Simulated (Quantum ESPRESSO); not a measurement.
**Short convergence ladders for SbPb (Fm-3m, 2 atoms in the cell)**

```yaml
crystal:
  lattice:
    - [-3.15176, 0.00000, 3.15176]
    - [0.00000, 3.15176, 3.15176]
    - [-3.15176, 3.15176, 0.00000]
  atoms:
    - { symbol: Sb, position: [0.50000, 0.50000, 0.50000] }
    - { symbol: Pb, position: [0.00000, 0.00000, 0.00000] }
```

Base method: LDA (PW92), PseudoDojo standard norm-conserving (LDA) pseudopotentials (plane waves; Quantum ESPRESSO).

Base settings: ecutwfc = 85 Ry; occupations = smearing; smearing = gauss; degauss = 0.0073499 Ry; potentials = {Sb: Sb.upf, Pb: Pb.upf}; K_POINTS = automatic 5 5 5 0 0 0; conv_thr = 1e-10 Ry; mixing_beta = 0.3.

The count of work is k-points × plane waves × bands × iterations; it is no time. Core times come from one kind of shared machine, to one figure; runs under 30 s give none.

**The k-point mesh at a smearing width of 0.05 eV**

In this ladder: degauss = 0.0036749 Ry.

The second cell is the first with its lattice scaled by 0.98.

Only quantities that move along the ladder and can be compared are tabulated.

```tsv
K_POINTS	free energy less the last step's (meV/atom)	energy of the compressed cell less the first (meV/atom)	pressure (GPa)	count of work / last	core time / last (rough)
automatic 3 3 3 0 0 0	73.20	-8.04	-2.19	0.020	–
automatic 4 4 4 0 0 0	34.28	-15.49	-2.75	0.041	–
automatic 5 5 5 0 0 0	13.25	-9.53	-2.17	0.051	–
automatic 6 6 6 0 0 0	3.92	-13.69	-2.61	0.082	–
automatic 7 7 7 0 0 0	5.36	-9.57	-2.29	0.10	–
automatic 10 10 10 0 0 0	2.74	-10.83	-2.38	0.24	0.3
automatic 12 12 12 0 0 0	2.76	-10.56	-2.34	0.37	0.4
automatic 18 18 18 0 0 0	0.00	-11.01	-2.39	1.0	1
```

Coarsest K_POINTS that holds the energy of the compressed cell less the first within 1 meV/atom of the last step, with all finer ones: automatic 10 10 10 0 0 0, at 0.24 of the last step's count of work and about 0.3 of the last step's time; the step before is off by 1.4 meV/atom.

Coarsest K_POINTS that holds the free energy within 5 meV/atom: not settled: the last two steps still differ by 2.8 meV/atom, over half the tolerance, so the ladder does not show it.

Coarsest K_POINTS that holds the pressure within 0.05 GPa: not settled: the last two steps still differ by 0.04 GPa, over half the tolerance, so the ladder does not show it.

**The width of Gaussian smearing**

In this ladder: K_POINTS = automatic 8 8 8 0 0 0.

Narrow widths need finer meshes than wide ones, so the last steps can hold mesh noise.

Only quantities that move along the ladder and can be compared are tabulated; pressure and forces are left out, as mesh noise rules them at narrow widths.

```tsv
degauss	free energy less the last step's (meV/atom)	energy extrapolated to zero width less the last step's (meV/atom)
0.073499 Ry	-153.23	-9.18
0.036749 Ry	-39.27	1.29
0.02205 Ry	-12.86	1.70
0.0147 Ry	-4.84	1.02
0.0073499 Ry	-0.75	0.09
0.0036749 Ry	0.00	0.00
```

Widest degauss that holds the energy extrapolated to zero width within 0.5 meV/atom of the last step, with all finer ones: 0.0073499 Ry; the step before is off by 1.0 meV/atom.

Widest degauss that holds the free energy within 2 meV/atom of the last step, with all finer ones: 0.0073499 Ry; the step before is off by 4.8 meV/atom.

The extrapolation to zero width removes most of the smearing's effect on the energy.

**The mesh under tetrahedron occupations**

In this ladder: occupations = tetrahedra_opt; smearing = default; degauss = default.

Only quantities that move along the ladder and can be compared are tabulated.

```tsv
K_POINTS	free energy less the last step's (meV/atom)	pressure (GPa)	count of work / last	core time / last (rough)
automatic 4 4 4 0 0 0	208.34	-1.33	0.053	–
automatic 5 5 5 0 0 0	138.70	-1.70	0.060	–
automatic 6 6 6 0 0 0	101.01	-1.94	0.097	–
automatic 7 7 7 0 0 0	74.05	-2.08	0.12	–
automatic 9 9 9 0 0 0	39.83	-2.24	0.21	0.2
automatic 11 11 11 0 0 0	21.04	-2.31	0.34	0.3
automatic 14 14 14 0 0 0	6.38	-2.36	0.63	0.6
automatic 17 17 17 0 0 0	0.00	-2.38	1.0	1
```

Coarsest K_POINTS that holds the pressure within 0.1 GPa of the last step, with all finer ones: automatic 11 11 11 0 0 0, at 0.34 of the last step's count of work and about 0.3 of the last step's time; the step before is off by 0.14 GPa.

Coarsest K_POINTS that holds the free energy within 5 meV/atom: not settled: the last two steps still differ by 6.4 meV/atom, over half the tolerance, so the ladder does not show it.

On the base run: the starting cell comes from a database of computed structures (which also holds hypothetical and non-ambient phases and stackings), without a prior relaxation at this level. Its lattice was rescaled by up to half a per cent.

Left out of this page: 2 runs of the series outside the window shown, repeating another row's setting, or not comparable.
